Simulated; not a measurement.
The parent structure is TaC in the rock salt structure (space group Fm-3m, No. 225; relaxed with 0.1 eV smearing).

```
CELL_PARAMETERS angstrom
      0.00000     2.23798     2.23798
      2.23798     0.00000     2.23798
      2.23798     2.23798     0.00000
ATOMIC_POSITIONS crystal
  C  0.00000 0.00000 0.00000
  Ta 0.50000 0.50000 0.50000
```

Cartesian axes are those of the cell as printed.

Calculations: PBE (PAW; 420 eV plane waves; scalar-relativistic without spin-orbit coupling), earlier PAW set.

The change: tensor shear ε_xy = −2.13 % (engineering shear γ = -0.0426); the atoms relax in the strained cell.

Q: Predict the stress tensor and what it implies for the stiffness.

A: Stress of the strained cell less that of the base (GPa, compression positive):
```
    0.4     7.6     0.0
    7.6     0.4     0.0
    0.0     0.0    -0.1
```

Then −Δσ/γ with γ = 2ε = -0.0426 gives secant stiffness values (nonlinear terms included at this strain): C66 ≈ 178 GPa.

As a check, the harmonic strain energy −½ V₀ Δσ:ε is 11 meV/atom; the computed energy rise is 11 meV/atom.

Stability against distortions was not tested. All final runs are without spin polarisation.
